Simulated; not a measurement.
Consider this model of liquid or glassy (it is in mid-quench) Si30N41La. The frame is taken from the quench, at a set temperature of 2392 K (mean kinetic temperature of the ramp that ends there 2842 K), run with the CHGNet potential and a short-range wall. N atoms were pushed apart under 1.9 Å during the dynamics, to hinder bonds among them. The volume is set by the preparation, not predicted. It is a model cell: composition and starting density were chosen by hand, and all elements were melted together. Levels lie close to the Fermi energy in this frame, and no moments were tried. The stretch lasted under a few ps.

```
CELL_PARAMETERS angstrom
      9.36829     0.00000     0.00000
      0.00000     9.36829     0.00000
      0.00000     0.00000     9.36829
ATOMIC_POSITIONS crystal
  Si 0.36053 0.40251 0.02891
  Si 0.77161 0.04134 0.39235
  Si 0.17183 0.65199 0.31382
  Si 0.56819 0.63713 0.80697
  Si 0.39948 0.97880 0.73203
  Si 0.58405 0.26245 0.82974
  Si 0.63857 0.93920 0.78806
  Si 0.43383 0.05205 0.00689
  Si 0.41589 0.40093 0.35703
  Si 0.88535 0.55014 0.67390
  Si 0.64603 0.81380 0.07549
  Si 0.11684 0.36389 0.83163
  Si 0.32329 0.69547 0.62803
  Si 0.80098 0.71620 0.31956
  Si 0.60739 0.57754 0.14210
  Si 0.19706 0.94571 0.45452
  Si 0.13705 0.01644 0.79187
  Si 0.91741 0.19953 0.16086
  Si 0.75759 0.38121 0.36996
  Si 0.38499 0.36375 0.71117
  Si 0.35926 0.86216 0.23553
  Si 0.21664 0.63835 0.97136
  Si 0.86458 0.14745 0.81851
  Si 0.90107 0.88827 0.58900
  Si 0.50719 0.13192 0.49727
  Si 0.22351 0.18101 0.23154
  Si 0.91056 0.61504 0.12316
  Si 0.04183 0.77065 0.81208
  Si 0.80914 0.44904 0.88535
  Si 0.87082 0.94267 0.03964
  N  0.26654 0.51033 0.41068
  N  0.76172 0.29867 0.75790
  N  0.66484 0.20003 0.37408
  N  0.95880 0.71763 0.63197
  N  0.20781 0.71444 0.78567
  N  0.45138 0.56028 0.69206
  N  0.49737 0.89826 0.12224
  N  0.81058 0.86247 0.43317
  N  0.23305 0.74861 0.48076
  N  0.82020 0.45929 0.51745
  N  0.61003 0.99103 0.55376
  N  0.20961 0.98788 0.27682
  N  0.73006 0.85732 0.91812
  N  0.02575 0.67338 0.99122
  N  0.67689 0.57889 0.32015
  N  0.74646 0.57822 0.77500
  N  0.00901 0.92467 0.89053
  N  0.86235 0.12934 0.98435
  N  0.98603 0.49168 0.81500
  N  0.79441 0.99494 0.69032
  N  0.88357 0.04235 0.24229
  N  0.53900 0.07602 0.85432
  N  0.08257 0.26548 0.22560
  N  0.34662 0.20736 0.06646
  N  0.86506 0.37614 0.19539
  N  0.79975 0.76309 0.13422
  N  0.21257 0.29798 0.65825
  N  0.38982 0.21376 0.34046
  N  0.45559 0.47179 0.16501
  N  0.46651 0.37995 0.88080
  N  0.34467 0.02877 0.55128
  N  0.07257 0.98709 0.56353
  N  0.54829 0.68579 0.99370
  N  0.77943 0.48647 0.08109
  N  0.50428 0.29009 0.60985
  N  0.50747 0.80685 0.72586
  N  0.20172 0.45554 0.96591
  N  0.98179 0.65147 0.30030
  N  0.29210 0.97363 0.88444
  N  0.28330 0.71626 0.16273
  N  0.05443 0.17948 0.75494
  La 0.06149 0.39752 0.44663
```

These are PBE, scalar-relativistic without spin-orbit coupling (plane waves to 420 eV, PAW) values and carry that method's errors. Sampling: the zone centre alone; Fermi-Dirac width 0.1 eV; no spin polarisation. One k-point is coarse where levels lie close to the Fermi energy, as here: forces can move by some tenths of an eV/Å on a denser mesh.

**Question.** What static pressure (without the ions' kinetic part) does the frame have on this sampling and cutoff?

**Answer.** 3.22 GPa

**Question.** Give the forces on the atoms.

**Answer.** 
```
atom     Fx     Fy     Fz
----  -----  -----  -----
Si1    2.19  -4.60   1.20
Si2   -1.71   0.33  -0.51
Si3    3.22   1.23   1.52
Si4    0.01   1.50  -0.40
Si5   -0.68  -1.24  -2.82
Si6    2.54  -1.35  -5.24
Si7    3.44  -2.34  -4.56
Si8   -3.48   0.22   0.88
Si9   -0.76   0.08  -1.43
Si10  -0.45   1.60  -5.14
Si11  -3.51   1.00  -5.01
Si12   0.00  -3.03  -4.91
Si13   1.54  -1.81   2.86
Si14   0.91   1.68   4.21
Si15  -2.96  -3.55   0.45
Si16   3.94  -1.15   1.10
Si17  -1.59   2.19  -0.26
Si18   1.03   0.46  -1.47
Si19  -3.20   0.01   0.02
Si20  -2.94   3.54  -3.39
Si21  -1.08   0.15   0.52
Si22  -2.07   2.61   0.92
Si23   2.74   0.03  -7.84
Si24   2.46  -0.30  -1.12
Si25  -1.56   2.99  -0.89
Si26   8.89  -4.54   0.29
Si27   4.53   0.56  -2.17
Si28  -2.61  -4.08   0.14
Si29   0.73  -0.90  -0.47
Si30   1.37   0.89  -2.08
N31    0.99  -1.12  -2.45
N32   -0.92  -0.84   4.75
N33    2.01   0.99   0.77
N34    0.07   0.23   3.20
N35    2.75  -1.33  -0.01
N36   -3.89  -0.76  -1.74
N37   -1.42   5.79   0.19
N38   -0.33  -1.39  -1.31
N39   -0.64   3.15  -2.39
N40    1.92   0.23   0.96
N41   -0.74   1.09  -1.16
N42    1.53   0.03  -0.88
N43    0.84   2.68   2.45
N44    0.93   0.32   0.66
N45   -0.10   0.09  -1.20
N46   -4.97   1.32   3.21
N47   -0.10   0.75   0.40
N48   -0.37   0.31   7.39
N49   -1.35  -3.08  -0.86
N50    0.47   2.37   2.85
N51   -1.00  -0.60  -1.27
N52    0.26   2.28   0.05
N53   -3.88   0.96  -0.83
N54   -1.14  -0.89   0.41
N55   -2.42   1.02   1.35
N56    2.57   1.05   4.00
N57    3.16   5.50   2.85
N58   -1.38   1.58   1.05
N59    0.64  -0.50   1.71
N60    0.42   0.08   1.36
N61    0.72  -1.03   2.61
N62   -5.41  -0.40   3.53
N63   -0.06  -4.91  -0.37
N64   -0.33  -1.33  -2.38
N65    2.36  -3.05   0.51
N66    0.13   2.14   1.65
N67    1.44  -0.51   1.17
N68    0.73  -1.42  -1.42
N69    1.27   1.36  -0.89
N70   -2.86  -2.15  -0.28
N71   -3.86   0.69   4.59
La72   0.94  -2.89   1.37
```
(forces in eV/Å)
